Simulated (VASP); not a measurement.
**YN: stress against strain**

YN (rock salt, Fm-3m, 14.750 Å³/atom and stress up to 0.16 GPa in the relaxed cell, cube axes along x, y and z) under a strain ε along a cube axis (axis z), the other axes held. PBE in VASP (plane waves, PAW), 600 eV, 12×12×12 Γ-centred mesh, Gaussian smearing 0.05 eV; ions are relaxed, or left where forces stay under 0.02 eV/Å, within the symmetry of each cell. Stress is positive for a compressed cell.

Here s stands for strain and y for stress zz.

```csv
strain (%),stress zz (GPa)
-1.50,5.01
-1.00,3.18
-0.50,1.46
0.00,-0.16
0.50,-1.68
1.00,-3.10
1.50,-4.44
3.00,?
```

Q: Using a straight line, estimate the missing y at s = 3.00 from the other rows, showing the fit.

A: Means: s 0, y 0.039. About the means, the sum of products is -22.025 and the sum of squares of s is 7.0000; the slope is their ratio. Least squares gives y = 0.039 - 3.1464·s. Residuals (row less fit): 0.251, -0.005, -0.152, -0.199, -0.146, 0.007, 0.241; standard error 0.203 (degrees of freedom: 5). The slope gives the elastic constant C11 = 315 ± 8 GPa (± standard error of the fit, which holds the terms cut off). At the withheld row, y = 0.039 - 3.1464 × 3.0 = -9.400 GPa. The calculation gives -7.96 GPa, 1.440 GPa above the prediction (11.1 % of the range of y with this row included). The row lies outside the fitted rows, so this is an extrapolation. From the scatter of the fitted rows alone, a prediction at this place has a standard error of 0.316 GPa, so the miss is 4.6 times that.

A polynomial of degree 2 through the 12 other runs of the series gives -7.85 there, so most of the miss is curvature that the fit leaves out. Rows are the converged runs of the series near zero and its far end, less any whose ions stayed unrelaxed beside relaxed ones; series whose fitted rows scatter by over a few per cent of the range, as at a crossing or softening among them, aren't shown in this form. Most that stay on the fit to the last digits aren't either.
